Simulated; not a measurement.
# Point defect S on the P site (S_P) in zinc-blende GaP

The numbers are results of PBE, PAW (plane waves to 420 eV), not measurements. A supercell of 64 sites (2×2×2 repeats of a cell of 8 atoms) was used; the energies come from a 2×2×2 shifted sampling of its zone. Site at the start: the P site. Charged cells carry a point-charge image correction with potential alignment at far atoms. Dielectric constants: PBE linear response of the host. Host gap at this level: 1.57 eV. These values are not converged in cell size to better than tenths of an eV. Levels are measured in PBE's own, too narrow, gap. Spin–orbit coupling is left out. Each state is the lowest found from its start.

Formation energies E_f are given with the Fermi level at the valence-band maximum. Chemical conditions: Ga-rich (Δμ(P) = -0.86 eV, Δμ(S) = -1.33 eV, bounded by GaS (P6_3/mmc); only phases computed here count, gases as isolated molecules at 0 K); P-rich (Δμ(P) = 0.00 eV, Δμ(S) = -0.55 eV, bounded by Ga2S3 (Cc); only phases computed here count, gases as isolated molecules at 0 K). Reference phases: P: black phosphorus, S: S8 molecule in a box.

Charges with a result: +1, 0, −1. Others weren't obtained, and one of them could lie lower, also by skipping a charge.

```json
[
 {"charge": "+1", "moment (μB)": "not spin-polarised", "largest move off a lattice site (Å)": "0.09", "image correction with alignment (eV)": "0.13", "E_f, Ga-rich (eV)": "-0.31", "E_f, P-rich (eV)": "-0.22"},
 {"charge": "0*", "moment (μB)": "quenched", "largest move off a lattice site (Å)": "0.09", "image correction with alignment (eV)": "–", "E_f, Ga-rich (eV)": "–", "E_f, P-rich (eV)": "–"},
 {"charge": "−1*", "moment (μB)": "not spin-polarised", "largest move off a lattice site (Å)": "0.08", "image correction with alignment (eV)": "–", "E_f, Ga-rich (eV)": "–", "E_f, P-rich (eV)": "–"}
]
```

* At this level the carrier isn't localised at the defect: at charge 0 electrons occupy the conduction band; at charge −1 electrons occupy the conduction band. Such a state is shallow or no state of the defect, and this cell gives it no level.

Starting moments that weren't kept: charge 0 began with 1 μB and ended with 0.0.

No other site or start that was run ended lower by more than 0.1 eV.
